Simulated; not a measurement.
# Carrier properties of SrTiO$_{3}$ under load (space group P4/mmm)

Data:

```
SrTiO3
1.0
    3.89686     0.00000     0.00000
    0.00000     3.89686     0.00000
    0.00000     0.00000     3.86622
Sr Ti O
1 1 3
Direct
  0.00000   0.00000   0.00000
  0.50000   0.50000   0.50000
  0.50000   0.00000   0.50000
  0.00000   0.50000   0.50000
  0.50000   0.50000   0.00000
```

Calculation: PBEsol with spin-orbit coupling, rigid bands (plane waves, PAW). Condition of this run: uniaxial stress zz = 2 GPa (compression positive) (the target of the relaxation). How the cell was made: cell and atoms relaxed with PBEsol, then loaded as said.

```
Quantity                                                                Value
--------------------------------------------  -------------------------------
band gap                                                              1.83 eV
electron conductivity mass (300 K, dilute)    0.60 (x), 0.60 (y), 0.77 (z) mₑ
hole conductivity mass (300 K, dilute)        1.98 (x), 1.98 (y), 1.52 (z) mₑ
effective density of states N_c (300 K)                           4.8e19 cm⁻³
effective density of states N_v (300 K)                           1.9e20 cm⁻³
density-of-states mass, electrons                                     1.54 mₑ
density-of-states mass, holes                                          3.9 mₑ
Seebeck coefficient, n-type 1e19 cm⁻³, 300 K                        -389 μV/K
Seebeck coefficient, p-type 1e19 cm⁻³, 300 K                         508 μV/K
```

Rigid bands; masses and Seebeck coefficients take one relaxation time τ for all states and one kind of carrier; polarons and phonon drag are left out.
